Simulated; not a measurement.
# Point defect Ag interstitial in monoclinic ZrO2

Computed with PBE, PAW (plane waves to 420 eV). Cell: 96 sites, 2×2×2; final energies on a 2×2×2 shifted mesh. Site at the start: void with 2O nearest, no. 2. Charged cells carry a point-charge image correction with potential alignment at far atoms. Dielectric constants: PBE linear response of the host. These values are not converged in cell size to better than tenths of an eV.  Spin–orbit coupling is left out. Each state is the lowest found from its start.

Formation energies E_f are given with the Fermi level at the valence-band maximum. Chemical conditions: O-rich (Δμ(Ag) = -0.14 eV, bounded by Ag2O (Pn-3m); only phases computed here count, gases as isolated molecules at 0 K). Reference phases: Ag: fcc Ag.

The name describes the start; the neighbours show where the added atom ended. Only the five nearest O are listed; in both charge states a Zr atom follows at about 2.6 Å.

```json
[
 {"charge": "+1", "moment (μB)": "not spin-polarised", "point group": "C1", "largest move off a lattice site (Å)": "0.40", "neighbours of the added atom at the end (Å)": "O 2.15, O 2.16, O 2.23, O 2.42, O 2.47", "image correction with alignment (eV)": "0.38", "E_f, O-rich (eV)": "2.40"},
 {"charge": "0", "moment (μB)": "1.0", "point group": "C1", "largest move off a lattice site (Å)": "0.39", "neighbours of the added atom at the end (Å)": "O 2.15, O 2.18, O 2.34, O 2.55, O 2.56", "image correction with alignment (eV)": "0.00", "E_f, O-rich (eV)": "5.80"}
]
```

Point groups are those of the whole cell at tolerances of 0.03 and 0.1 Å ("near" where only the looser one holds); none is given for unsettled states.

Transition levels above the valence-band maximum: ε(+1/0) = 3.40 eV. On the lower envelope of the bound states, inside the gap: (+1/0) at 3.40 eV.

Flagged in the runs: a host whose relaxation on this sampling wasn't shown to rest, a strain field that reaches the edge of the cell.
